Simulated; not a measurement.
This concerns the energy of the planar defects of cell A: its excess over the perfect crystal divided by two times its cross-section, so a mean of the two. Reaction: 40 Co (hcp) → cell A.

Cell A: a periodic cell of Co (hcp, P6₃/mmc) with two planar defects parallel to (1 0 -1 2), composition Co40, 14.7 Å² in cross-section and 29.5 Å long, its in-plane vectors held at the host's; spin state with PBE: parallel moments, net moment 64.6 μB a cell, k-point mesh 14×6×2.
```
Co
1.0
    2.49334     0.00000     0.00000
    0.00000     5.91147    -0.03856
    0.00000    -0.19694    29.53370
Co
40
Direct
  0.00000   0.69109   0.08001
  0.50000   0.95473   0.02995
  0.50000   0.36964   0.04493
  0.00000   0.64262   0.99725
  0.00000   0.16630   0.17917
  0.50000   0.42879   0.12915
  0.50000   0.84248   0.14601
  0.00000   0.10581   0.09586
  0.00000   0.63951   0.27909
  0.50000   0.90278   0.22914
  0.50000   0.31513   0.24572
  0.00000   0.57840   0.19577
  0.00000   0.11211   0.37900
  0.50000   0.37544   0.32885
  0.50000   0.78913   0.34571
  0.00000   0.05161   0.29569
  0.00000   0.57529   0.47761
  0.50000   0.84827   0.42993
  0.50000   0.26318   0.44491
  0.00000   0.52682   0.39485
  0.00000   0.19063   0.89531
  0.50000   0.47400   0.93748
  0.50000   0.88912   0.93751
  0.00000   0.19625   0.97967
  0.00000   0.67219   0.79490
  0.50000   0.94226   0.84507
  0.50000   0.35516   0.83006
  0.00000   0.63433   0.87767
  0.00000   0.13354   0.69574
  0.50000   0.40253   0.74599
  0.50000   0.81538   0.72887
  0.00000   0.08438   0.77912
  0.00000   0.58359   0.59719
  0.50000   0.86275   0.64480
  0.50000   0.27565   0.62980
  0.00000   0.54572   0.67996
  0.00000   0.02166   0.49519
  0.50000   0.32879   0.53735
  0.50000   0.74392   0.53738
  0.00000   0.02729   0.57955
```

Reference: Co (hcp, P6₃/mmc), 2 atoms in the cell, the relaxed perfect crystal repeated, atoms not moved again; spin state with PBE: parallel moments, net moment 3.2 μB a cell, k-point mesh 14×6×24 on the run's own vectors.

Plane-wave PAW calculations with the program, its default PAW set, cutoff 420 eV. The structures are at rest with PBE, within the held lattices. Neutral cells; Fermi-Dirac smearing of at most 0.10 eV in the solids, energies taken to zero width. Larger cells are relaxed from a start prepared with the learned potential CHGNet, on a coarser mesh till forces fall under 0.03 eV/Å, which some starts already meet. A dispersion term (D3(BJ), or D4 for r2SCAN) was computed beside these levels and is taken off wherever the name lacks it. Space groups of crystals are read within 0.01 Å. No zero-point or thermal terms. No structure search was made; lower ones may exist. Spin states are those reached from the starting moments, not proven ground states. Values are for these cell sizes. The meshes may leave some tens of mJ/m² unsettled. Cell A has symmetry P2/m within 0.02 Å and got no random move, so less symmetric positions, which may lie lower, weren't tried. Values are rounded to 10 mJ/m².

**Question.** Predict the value from PBE.

**Answer.** 460 mJ/m², for 40 Co (hcp) → cell A.
